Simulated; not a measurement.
Start from MgSe in the wurtzite structure (space group P6_3mc, No. 186; a cell from a computed database, its experimental status unchecked).

```
MgSe
1.0
    4.25732     0.00000     0.00000
   -2.12866     3.68695     0.00000
    0.00000     0.00000     6.86377
Mg Se
2 2
Direct
  0.66667   0.33333   0.49802
  0.33333   0.66667   0.99802
  0.66667   0.33333   0.87698
  0.33333   0.66667   0.37698
```

Cartesian axes are those of the cell as printed.

Computed with PBE (PAW; 420 eV plane waves; spin-orbit coupling left out), earlier PAW set.

It is then changed as follows: a pure shear with ε_xy = ε_yx = -0.0109, atoms relaxed at fixed cell.

**Question.** Predict the stress tensor and what it implies for the stiffness.

**Answer.** Stress of the strained cell less that of the base (GPa, compression positive):
```
  -0.01    0.33    0.00
   0.33    0.01    0.00
   0.00    0.00   -0.01
```

Then −Δσ/γ with γ = 2ε = -0.0218 gives relaxed-ion elastic constants: C66 ≈ 15 GPa.

No phonon test of stability was made. This is not the structure that MgSe has at room temperature and ambient pressure.
